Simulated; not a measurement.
## Energy of fluorite ZrO2 (high-temperature phase) less that of ZrO2 (space group No. 137), by level of theory

Reference value: 19 meV/atom (measured, temperature not stated, estimated from measured enthalpy differences at the transitions; as tabulated in Shin et al. (2018), arXiv:1708.09424).

```csv
level (code),value (meV/atom)
LDA,(withheld)
PBE,(withheld)
PBEsol,(withheld)
PBE-D3(BJ),27
PBE-D4,30
rVV10,31
r²SCAN,30
r²SCAN-D4,28
r²SCAN+rVV10,26
HSE06,25
PBE0,25
```

Complete the blanks.


- LDA, value (meV/atom): 15
- PBE, value (meV/atom): 35
- PBEsol, value (meV/atom): 22

Differences against the reference: LDA -4 meV/atom, PBE +16 meV/atom, PBEsol +3 meV/atom, PBE-D3(BJ) +8 meV/atom, PBE-D4 +11 meV/atom, rVV10 +12 meV/atom, r²SCAN +11 meV/atom, r²SCAN-D4 +9 meV/atom, r²SCAN+rVV10 +7 meV/atom, HSE06 +6 meV/atom, PBE0 +6 meV/atom.

Once the reference is moved by up to 5 meV/atom (a margin picked here for doubts on the reference and the settings, and for temperature and zero-point motion) and values within 2 meV/atom count as equal, the nearest can be PBEsol (+3 meV/atom), LDA (-4 meV/atom), HSE06 (+6 meV/atom), PBE0 (+6 meV/atom), r²SCAN+rVV10 (+7 meV/atom) or PBE-D3(BJ) (+8 meV/atom). Farthest off of all the levels: PBE (+16 meV/atom). Every level orders the two phases as the reference does.

Published values of wave-function and many-body methods: 13 meV/atom (published DMC value, static; Shin et al. (2018), arXiv:1708.09424).

The measured value isn't corrected to a static lattice, so vibrations enter the comparison.  LDA, PBE, PBEsol, PBE-D3(BJ), PBE-D4, rVV10, r²SCAN, r²SCAN-D4, r²SCAN+rVV10, HSE06, PBE0: symmetry holds this phase in the static calculation, where it need not be a minimum. Values are at the level's own equilibrium cell; PBE0 at the r²SCAN cell. The program's density-functional and Hartree–Fock values are scalar-relativistic unless marked +SOC, with PAW data made under PBE.

Differences are worked out from the printed values.
